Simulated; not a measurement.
Levels about the gap of amorphous Hf$_{18}$O$_{36}$C (55 atoms in a cell of 714 Å³, 8.84 g/cm³; zone centre alone, so wide bands show as single levels with stretches between that a denser mesh fills), at the geometry that PBE relaxed, where it gives 0.0 GPa on a denser mesh. The participation number counts the atoms over which a state spreads; weights are charges in smoothed Voronoi cells. The levels come from a single point, so bond lengths are those of that geometry. Method of the levels: PBE, scalar-relativistic without spin-orbit coupling. Sampling: the zone centre alone; Fermi-Dirac width 0.02 eV; no spin polarisation. At PBE the levels at the filled edge of the gap are localised (band-tail or defect states), while the empty levels listed are spread over many atoms.

It comes from a melt-quench run on a machine-learned potential (CHGNet), relaxed afterwards by DFT. O atoms were pushed apart under 1.9 Å during the dynamics, to hinder bonds among them. The hot cell started wider than the set density and was brought back towards it in steps. It is the lowest in DFT energy of 2 quenches. It is a model cell: composition and starting density were chosen by hand, and all elements were melted together. No dispersion term was used. Its density started from a set value of 8.91 and ended at 8.84 g/cm³. Cooling (nominally 300 K/ps over its main leg) ran many orders faster than in experiment, which tends to leave more defects and strain. A cell of this size samples the disorder only roughly. Volume and shape were free in the relaxation. On a 2×2×2 Γ-centred mesh force components of up to 0.13 eV/Å stay, since the relaxation ran on the zone centre alone.

```json
[
 {"E - E(highest filled), eV": "-3.27", "filling": "filled", "participation number": "19.4", "largest on": "O, 3 neighbours", "weight O": "0.94", "weight Hf": "0.06", "weight C": "0.00"},
 {"E - E(highest filled), eV": "-3.17", "filling": "filled", "participation number": "17.3", "largest on": "O, 2 neighbours", "weight O": "0.93", "weight Hf": "0.07", "weight C": "0.00"},
 {"E - E(highest filled), eV": "-3.13", "filling": "filled", "participation number": "20.3", "largest on": "O, 2 neighbours", "weight O": "0.94", "weight Hf": "0.06", "weight C": "0.00"},
 {"E - E(highest filled), eV": "-3.03", "filling": "filled", "participation number": "7.8", "largest on": "O, 2 neighbours", "weight O": "0.95", "weight Hf": "0.05", "weight C": "0.00"},
 {"E - E(highest filled), eV": "-2.78", "filling": "filled", "participation number": "4.7", "largest on": "O, 2 neighbours", "weight O": "0.95", "weight Hf": "0.05", "weight C": "0.00"},
 {"E - E(highest filled), eV": "-2.66", "filling": "filled", "participation number": "7.8", "largest on": "C, 3 neighbours", "weight O": "0.65", "weight Hf": "0.12", "weight C": "0.23"},
 {"E - E(highest filled), eV": "0.00", "filling": "filled", "participation number": "6.0", "largest on": "C, 3 neighbours", "weight O": "0.36", "weight Hf": "0.30", "weight C": "0.35"},
 {"E - E(highest filled), eV": "1.13", "filling": "empty", "participation number": "28.7", "largest on": "Hf, 7 neighbours", "weight O": "0.41", "weight Hf": "0.58", "weight C": "0.01"},
 {"E - E(highest filled), eV": "1.19", "filling": "empty", "participation number": "26.9", "largest on": "Hf, 7 neighbours", "weight O": "0.44", "weight Hf": "0.56", "weight C": "0.01"},
 {"E - E(highest filled), eV": "1.40", "filling": "empty", "participation number": "26.1", "largest on": "Hf, 6 neighbours", "weight O": "0.37", "weight Hf": "0.63", "weight C": "0.00"},
 {"E - E(highest filled), eV": "1.50", "filling": "empty", "participation number": "27.9", "largest on": "Hf, 6 neighbours", "weight O": "0.38", "weight Hf": "0.61", "weight C": "0.01"},
 {"E - E(highest filled), eV": "1.54", "filling": "empty", "participation number": "19.9", "largest on": "Hf, 6 neighbours", "weight O": "0.36", "weight Hf": "0.63", "weight C": "0.01"},
 {"E - E(highest filled), eV": "1.57", "filling": "empty", "participation number": "21.5", "largest on": "Hf, 7 neighbours", "weight O": "0.40", "weight Hf": "0.60", "weight C": "0.01"},
 {"E - E(highest filled), eV": "1.68", "filling": "empty", "participation number": "17.7", "largest on": "Hf, 7 neighbours", "weight O": "0.38", "weight Hf": "0.62", "weight C": "0.00"}
]
```

Most localised among these is the filled level at -2.78 eV, on a O atom, which has 2 neighbours (Hf 1.93 Å, Hf 2.03 Å).
